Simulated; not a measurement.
Terminations of the (0001) surface of wurtzite CdSe (Cd plane on top), measured from the surface '2x2 with 2 H on 4 top atoms'. Atoms come from or go to: Al: fcc Al, Br: ½ Br2(g), H: ½ H2(g), I: ½ I2(g), In: tetragonal indium, Mg: hcp Mg, N: ½ N2(g), O: ½ O2(g), S: ⅛ S8(g), Se: trigonal Se. ΔE is the energy of forming the row's surface from that one (negative: more stable at these reservoirs); the vacuum level's shift is aligned on the shared bottom. No zero-point or thermal terms. These are constructed structures in small cells; real faces may alloy, dewet or reconstruct in larger ones, and not all known structures of the face are among them. Slabs of about 15 Å with all that they carry, Fermi-Dirac smearing of 0.025 eV. Bottom of the slabs: H caps. Relaxed from the named starts with such symmetry as they have, on meshes of like density; energies extrapolated to zero smearing; no spin-orbit coupling, no U. Spin-polarised runs, if any, are marked in brackets, and their order is one that fits the cell; the others ran without spin. Where a second, spin-polarised start was run, the lower counts. A dash marks a value that is undefined for that row (no clear gap, or no work function of a gapped slab) or was not read reliably on its mesh.

Level of theory: PBE (plane waves to 420 eV, PAW).

```tsv
surface	atoms added per 1x1	ΔE per 1x1 (eV)	slab gap (eV)	shift of the vacuum level (eV)	work function (eV)
2x2 O adatom at H3	-0.5 H, +0.25 O	-0.27	0.60	-0.94	–
2x2 Mg adatom at H3	-0.5 H, +0.25 Mg	0.32	–	-1.60	3.62
2x2 Se adatom at T4 (1 Se–Se bonds broke)	-0.5 H, +0.25 Se	-0.27	0.56	-0.51	–
Br on every top atom	+1 Br, -0.5 H	-0.86	–	1.06	7.43
2x2 In adatom at T4 (1 Cd–In, 1 In–Se bonds broke) [spin, 0.4 μB a cell]	-0.5 H, +0.25 In	0.16	–	-1.49	3.46
2x2 Al adatom at T4 [spin, 0.8 μB a cell]	+0.25 Al, -0.5 H	0.35	–	-1.12	4.08
2x2 with 2 NH2 on 4 top atoms	+0.5 H, +0.5 N	?	0.52	-0.05	–
2x2 Se adatom at H3	-0.5 H, +0.25 Se	-0.32	0.75	-0.58	–
2x2 In adatom at H3 [spin, 1.2 μB a cell]	-0.5 H, +0.25 In	0.22	–	-1.53	3.83
2x2 Al adatom at H3 [spin, 1.2 μB a cell]	+0.25 Al, -0.5 H	0.41	–	-1.44	4.01
I on every top atom	-0.5 H, +1 I	?	–	0.06	6.41
SH on every top atom	+0.5 H, +1 S	-0.32	–	0.33	6.66
```

Task: Some entries are withheld; supply them.

Result: 
- 2x2 with 2 NH2 on 4 top atoms, ΔE per 1x1 (eV): -0.30
- I on every top atom, ΔE per 1x1 (eV): -0.81
